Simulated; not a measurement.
## PbSe: response to strain

Start from PbSe in the rock salt structure (space group Fm-3m, No. 225; a = 6.218 Å). Axes: x, y, z lie along the cube axes.

Strains are applied to the cell and any free atomic positions relax.

Method: DFT with PBE, PAW potentials and a 420 eV plane-wave cutoff, spin-orbit coupling left out.

Notes on the quantities. energy relative to the base: free energy F.

```csv
change,band gap,smallest direct gap,hole mass,energy relative to the base,volume per atom
base,0.43 eV,0.43 eV,"0.18 mₑ along k, 0.11 mₑ across (at L)",0 meV/atom,30.05 Å³
tensor shear ε_xy = +2.00 %,0.25 eV,0.41 eV,"0.16 mₑ along k, 0.12 mₑ across (at L)",+2.6 meV/atom,30.04 Å³
tensor shear ε_xy = +1.43 %,0.31 eV,0.42 eV,"0.17 mₑ along k, 0.12 mₑ across (at L)",+1.3 meV/atom,30.04 Å³
tensor shear ε_xy = +0.29 %,0.41 eV,0.43 eV,"0.18 mₑ along k, 0.12 mₑ across (at L)",+0.1 meV/atom,30.05 Å³
tensor shear ε_xy = +0.57 %,0.38 eV,0.43 eV,"0.18 mₑ along k, 0.12 mₑ across (at L)",+0.2 meV/atom,30.05 Å³
tensor shear ε_xy = +0.86 %,0.36 eV,0.43 eV,"0.17 mₑ along k, 0.12 mₑ across (at L)",+0.5 meV/atom,30.05 Å³
tensor shear ε_xy = +1.71 %,0.28 eV,0.42 eV,"0.17 mₑ along k, 0.12 mₑ across (at L)",+1.9 meV/atom,30.04 Å³
tensor shear ε_xy = +1.14 %,0.33 eV,0.42 eV,"0.17 mₑ along k, 0.12 mₑ across (at L)",+0.8 meV/atom,30.04 Å³
```

With Pb present, leaving out spin-orbit coupling can change the band edges. Masses are band curvatures over ±0.01 Å⁻¹ around the edge. Along k means along the line from Γ to the band edge. Whether these cells are dynamically stable was not tested. The zero or small gap of PbSe under tensor shear ε_xy = +2.00 % and PbSe under tensor shear ε_xy = +1.71 % can change with the level of theory.
